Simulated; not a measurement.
Start of a relaxation of a bare TaN wire along [100], square section, 50 atoms a period:

```xyz
50
Lattice="20.0000 0.0000 0.0000 0.0000 20.0000 0.0000 0.0000 0.0000 4.4200" Properties=species:S:1:pos:R:3 pbc="T T T"
Ta     5.5800     5.5800     0.0000
N      5.5800     5.5800     2.2100
N      5.5800     7.7900     0.0000
Ta     5.5800     7.7900     2.2100
Ta     5.5800    10.0000     0.0000
N      5.5800    10.0000     2.2100
N      5.5800    12.2100     0.0000
Ta     5.5800    12.2100     2.2100
Ta     5.5800    14.4200     0.0000
N      5.5800    14.4200     2.2100
N      7.7900     5.5800     0.0000
Ta     7.7900     5.5800     2.2100
Ta     7.7900     7.7900     0.0000
N      7.7900     7.7900     2.2100
N      7.7900    10.0000     0.0000
Ta     7.7900    10.0000     2.2100
Ta     7.7900    12.2100     0.0000
N      7.7900    12.2100     2.2100
N      7.7900    14.4200     0.0000
Ta     7.7900    14.4200     2.2100
Ta    10.0000     5.5800     0.0000
N     10.0000     5.5800     2.2100
N     10.0000     7.7900     0.0000
Ta    10.0000     7.7900     2.2100
Ta    10.0000    10.0000     0.0000
N     10.0000    10.0000     2.2100
N     10.0000    12.2100     0.0000
Ta    10.0000    12.2100     2.2100
Ta    10.0000    14.4200     0.0000
N     10.0000    14.4200     2.2100
N     12.2100     5.5800     0.0000
Ta    12.2100     5.5800     2.2100
Ta    12.2100     7.7900     0.0000
N     12.2100     7.7900     2.2100
N     12.2100    10.0000     0.0000
Ta    12.2100    10.0000     2.2100
Ta    12.2100    12.2100     0.0000
N     12.2100    12.2100     2.2100
N     12.2100    14.4200     0.0000
Ta    12.2100    14.4200     2.2100
Ta    14.4200     5.5800     0.0000
N     14.4200     5.5800     2.2100
N     14.4200     7.7900     0.0000
Ta    14.4200     7.7900     2.2100
Ta    14.4200    10.0000     0.0000
N     14.4200    10.0000     2.2100
N     14.4200    12.2100     0.0000
Ta    14.4200    12.2100     2.2100
Ta    14.4200    14.4200     0.0000
N     14.4200    14.4200     2.2100
```

Level of theory: PBE (plane waves to 420 eV, PAW). Mesh 1×1×14. No spin polarisation, so a magnetic state wasn't tested. Periodic along z alone, with about 11 Å of vacuum beside it. An idealised model, cut from the bulk lattice. Values not marked SOC lack spin–orbit coupling. Fermi–Dirac width 0.05 eV. Atoms and the period are free.

Question: What does it relax into, and how much energy is released?

Answer: The free energy falls by 11.322 eV a period.

```xyz
50
Lattice="20.0000 0.0000 0.0000 0.0000 20.0000 0.0000 0.0000 0.0000 4.2484" Properties=species:S:1:pos:R:3 pbc="T T T"
Ta     5.8589     5.8589     0.0000
N      5.6985     5.6985     2.1242
N      5.2181     7.8584     0.0000
Ta     5.6722     7.9242     2.1242
Ta     5.6201    10.0000     0.0000
N      5.1109    10.0000     2.1242
N      5.2181    12.1416     0.0000
Ta     5.6722    12.0758     2.1242
Ta     5.8589    14.1411     0.0000
N      5.6985    14.3015     2.1242
N      7.8584     5.2181     0.0000
Ta     7.9242     5.6722     2.1242
Ta     7.7642     7.7642     0.0000
N      7.8161     7.8161     2.1242
N      7.7683    10.0000     0.0000
Ta     7.6089    10.0000     2.1242
Ta     7.7642    12.2358     0.0000
N      7.8161    12.1839     2.1242
N      7.8584    14.7819     0.0000
Ta     7.9242    14.3278     2.1242
Ta    10.0000     5.6201     0.0000
N     10.0000     5.1109     2.1242
N     10.0000     7.7683     0.0000
Ta    10.0000     7.6089     2.1242
Ta    10.0000    10.0000     0.0000
N     10.0000    10.0000     2.1242
N     10.0000    12.2317     0.0000
Ta    10.0000    12.3911     2.1242
Ta    10.0000    14.3799     0.0000
N     10.0000    14.8891     2.1242
N     12.1416     5.2181     0.0000
Ta    12.0758     5.6722     2.1242
Ta    12.2358     7.7642     0.0000
N     12.1839     7.8161     2.1242
N     12.2317    10.0000     0.0000
Ta    12.3911    10.0000     2.1242
Ta    12.2358    12.2358     0.0000
N     12.1839    12.1839     2.1242
N     12.1416    14.7819     0.0000
Ta    12.0758    14.3278     2.1242
Ta    14.1411     5.8589     0.0000
N     14.3015     5.6985     2.1242
N     14.7819     7.8584     0.0000
Ta    14.3278     7.9242     2.1242
Ta    14.3799    10.0000     0.0000
N     14.8891    10.0000     2.1242
N     14.7819    12.1416     0.0000
Ta    14.3278    12.0758     2.1242
Ta    14.1411    14.1411     0.0000
N     14.3015    14.3015     2.1242
```
